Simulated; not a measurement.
Formation energy of the localised charge states of Ni interstitial in alpha quartz (start: void with 6O2Si nearest; 72-site cell, 2×2×2 Γ-centred sampling) against the Fermi level, O-rich (Δμ(Ni) = -0.99 eV, bounded by NiO (Fm-3m), run ferromagnetic rather than in its antiferromagnetic ground state, which makes all formation energies here somewhat too low but leaves the crossings alone; only phases computed here count, gases as isolated molecules at 0 K). Level of theory: PBE, PAW (plane waves to 420 eV).

Charges with a result: +2, +1, 0, −1. Others weren't obtained, and one of them could lie lower, also by skipping a charge.

Cell and caveats: 72-site cell; 2×2×2 Γ-centred k-points; host gap 5.68 eV; charged states image-corrected; no Hubbard U; corrections reach 2.2 eV, so highly charged states may be off by several tenths; flagged in the runs: a doubtful potential alignment, a host whose relaxation on this sampling wasn't shown to rest, a strain field that reaches the edge of the cell.

```csv
E_F − E_VBM (eV),q = +2,q = +1,q = 0,q = −1
0.00,0.69,1.86,5.40,10.37
0.71,2.11,2.57,5.40,9.66
1.42,3.54,3.28,5.40,8.95
2.13,4.96,3.99,5.40,8.24
2.84,6.38,4.70,5.40,7.53
3.55,7.80,5.41,5.40,6.82
4.26,9.22,6.12,5.40,6.11
4.97,10.64,6.83,5.40,5.40
5.68,12.06,7.54,5.40,4.69
```

Crossings of the lowest lines: (+2/+1) at 1.17 eV; (+1/0) at 3.54 eV; (0/−1) at 4.97 eV.
